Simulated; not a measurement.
# (Al,In)As: AlInAs2

A 16-atom cell of (Al,In)As started in the zinc blende structure, site fractions Al 0.500, In 0.500, short-range order 0.00 in the first shell of the mixed sites (0 is random, a negative value favours unlike neighbours), space group R3m at the end, an ordered arrangement that its symmetry holds.

The mixing enthalpy is taken against the end members in the zinc blende type, relaxed in the same cell and mesh.

Values marked by level come from PBE (plane waves to 420 eV, PAW); HSE06 (plane waves to 420 eV, PAW). Geometries and values that name no level are of the first. No spin–orbit coupling; PBE gaps are too small against experiment. Its k-point mesh 4×4×4, Fermi–Dirac width 0.01 eV. HSE06 ran on meshes of its own (3×3×3); its edges and gaps are taken over the mesh and over extra points off it, mostly where PBE has its edges.

| Quantity | Result |
|---|---|
| volume per atom | 26.37 Å³ |
| As–In bonds | 2.636 Å on average, from 2.623 to 2.676 (16) |
| Al–As bonds | 2.523 Å on average, from 2.472 to 2.540 (16) |
| mixing enthalpy per site of the mixed sublattice | 56 meV |
| departure of the mean lattice parameter from Vegard's line | under 0.15 %, inside the noise of the relaxations |
| PBE gap over the mesh and listed points off it | 0.36 eV |
| HSE06 gap (3×3×3 mesh) | 1.10 eV |

```
CELL_PARAMETERS angstrom
      0.01080     5.95873     5.95873
      5.95873     0.01080     5.95873
      5.95873     5.95873     0.01080
ATOMIC_POSITIONS crystal
  In 0.00070 0.00070 0.00070
  Al 0.99972 0.99972 0.49972
  Al 0.99972 0.49972 0.99972
  In 0.00070 0.50070 0.50070
  Al 0.49972 0.99972 0.99972
  In 0.50070 0.00070 0.50070
  In 0.50070 0.50070 0.00070
  Al 0.49972 0.49972 0.49972
  As 0.13024 0.13024 0.13024
  As 0.11935 0.11935 0.61935
  As 0.11935 0.61935 0.11935
  As 0.13024 0.63024 0.63024
  As 0.61935 0.11935 0.11935
  As 0.63024 0.13024 0.63024
  As 0.63024 0.63024 0.13024
  As 0.61935 0.61935 0.61935
```
